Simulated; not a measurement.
Band offset of GaAs/MgSe (10-10) on GaAs by the potential line-up, from a (10-10) superlattice of 7 layers of GaAs and 3 of MgSe (both in the wurtzite type), in-plane lattice that of GaAs; the cell holds Ga14As14Mg6Se6 (GaAs and MgSe held in this type, which need not be the stable form). Offsets are the edge of MgSe less that of GaAs.

Levels used, each named beside its values: PBE (plane waves to 420 eV, PAW); HSE06 (plane waves to 420 eV, PAW). Geometries and values that name no level are of the first. Scalar-relativistic, without spin–orbit coupling; PBE gaps are too small against experiment. Its k-point mesh 8×5×1, Fermi–Dirac width 0.01 eV. HSE06 ran on meshes of its own (5×3×3); its edges and gaps are taken over the mesh and over extra points off it, mostly where PBE has its edges.

| quantity (eV) | GaAs | MgSe |
|---|---|---|
| valence edge over the bulk's mean potential (HSE06) | 1.297 | -0.006 |
| conduction edge over the same (HSE06) | 2.305 | 3.543 |

In the superlattice the mean electrostatic potential energy in MgSe lies -0.447 eV against that in GaAs (PBE).

Problem. Work out the offsets and the type of alignment.

Solution. Valence: -0.006 − (1.297) + (-0.447) = -1.750 eV. Conduction: 3.543 − (2.305) + (-0.447) = +0.791 eV. The junction is type I (straddling).
